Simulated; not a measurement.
Starting geometry of a relaxation of a model of amorphous Si$_{12}$Sb$_{12}$S$_{36}$, as a machine-learned potential (CHGNet) left it. It is a model cell: composition and starting density were chosen by hand, and all elements were melted together.

```
S3SbSi
1.0
   11.87308     0.00000     0.00000
    0.00000    11.87308     0.00000
    0.00000     0.00000    11.87308
Si Sb S
12 12 36
Direct
  0.54407   0.73622   0.24105
  0.73665   0.37662   0.47498
  0.88711   0.25253   0.67902
  0.21991   0.89395   0.63991
  0.05654   0.04347   0.12570
  0.50624   0.47525   0.35785
  0.68095   0.65223   0.46227
  0.59714   0.91659   0.44211
  0.00998   0.76383   0.20120
  0.54602   0.76402   0.95576
  0.09527   0.55929   0.11834
  0.39646   0.85134   0.79489
  0.50495   0.44081   0.91170
  0.92682   0.04580   0.85951
  0.85119   0.49554   0.89074
  0.01530   0.95214   0.44654
  0.61667   0.27445   0.62769
  0.06870   0.72600   0.84438
  0.26529   0.15245   0.23600
  0.53585   0.13342   0.34037
  0.24642   0.54369   0.35101
  0.24675   0.57632   0.74716
  0.23389   0.30384   0.83441
  0.47909   0.16209   0.99199
  0.05292   0.82968   0.65513
  0.64834   0.36854   0.31525
  0.69924   0.00957   0.32510
  0.14354   0.50032   0.95878
  0.52882   0.56561   0.51051
  0.63754   0.61089   0.95174
  0.99903   0.16998   0.00584
  0.36020   0.37099   0.38642
  0.00067   0.75576   0.37833
  0.05156   0.12921   0.28569
  0.09986   0.43918   0.25149
  0.22858   0.00346   0.09761
  0.36710   0.73423   0.93084
  0.43399   0.24493   0.78851
  0.22659   0.39906   0.64732
  0.32714   0.28413   0.06767
  0.45511   0.83275   0.36266
  0.56502   0.85784   0.10666
  0.45788   0.57476   0.21013
  0.57085   0.88526   0.82037
  0.27886   0.98710   0.78414
  0.74678   0.18366   0.77133
  0.92582   0.62546   0.11181
  0.81131   0.53419   0.51314
  0.62661   0.31220   0.01594
  0.70803   0.68144   0.28687
  0.69856   0.81046   0.54671
  0.02276   0.13354   0.70040
  0.18235   0.71370   0.16887
  0.52097   0.05848   0.53671
  0.93579   0.90871   0.12211
  0.95113   0.41012   0.73068
  0.84253   0.23236   0.50012
  0.22098   0.97337   0.47965
  0.86699   0.68843   0.81813
  0.35396   0.76803   0.63769
```

Computed with PBE-D3(BJ), scalar-relativistic without spin-orbit coupling (plane waves to 420 eV, PAW). Sampling: one k-point at (1/4, 1/4, 1/4); Fermi-Dirac width 0.05 eV; no spin polarisation. The cell may change its volume and shape.

Cut-offs for bonds: Si-Si 2.66 Å, Si-Sb 3.00 Å, Si-S 2.42 Å, Sb-Sb 3.24 Å, Sb-S 2.78 Å, S-S 2.39 Å.

Problem. What does the relaxation do?

Solution. The energy falls by 128 meV/atom in 52 steps, and the largest force component goes from 1.36 to 0.029 eV/Å. The calculation finished and met its thresholds. The volume changes by -6.7 %, to 1561.3 Å³ (the energy change holds a step of up to some meV/atom where a fresh plane-wave basis is taken at the new cell). Stress components of up to 0.0 GPa stay. Mean coordination at one set of cut-offs (metal atoms count anions alone where O, N, F or Cl are present): Si 4.08 to 4.00, Sb 2.33 to 2.92, S 1.97 to 2.03.

Problem. Which 6 atoms move most, and how (Å, apart from the cell's own change and a common shift)?

Solution. 
```
atom     dx     dy     dz
----  -----  -----  -----
S28   -0.95  -1.62   0.95
S34   -1.09  -0.59  -0.52
Sb13   0.41   0.69  -0.93
Sb14  -0.30  -1.03  -0.60
Si11  -0.41  -0.94   0.62
S35   -0.06  -0.51   1.02
```
